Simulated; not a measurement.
**CaS, response to strain**

Consider CaS in the rock salt structure (space group Fm-3m, No. 225; a = 5.6332 Å). Axes: x, y, z lie along the cube axes.

Strains are applied to the cell and any free atomic positions relax; under biaxial strain the out-of-plane vector relaxes too.

Method: PBEsol, no spin-orbit coupling.

Notes on the quantities. energy relative to the base: free energy F.

| biaxial strain, plane normal [001], relaxed out of plane (%) | energy relative to the base (meV/atom) |
|---|---|
| 0 | 0.0 |
| 0.5 | 0.5 |
| 1 | 2.1 |
| 1.5 | 4.6 |
| 2 | 8.0 |
| 2.5 | ? |
| 3 | 17.2 |

Q: Fit ΔE = Aε² + Bε³ (ε in %) to the rows shown and predict the withheld row.

A: Least squares on the printed values gives A = 2.18 and B = -0.089 meV/atom (largest residual 0.0 meV/atom); this predicts 12.2 meV/atom, and the run gives 12.2 meV/atom, in agreement.

Whether these cells are dynamically stable was not tested.
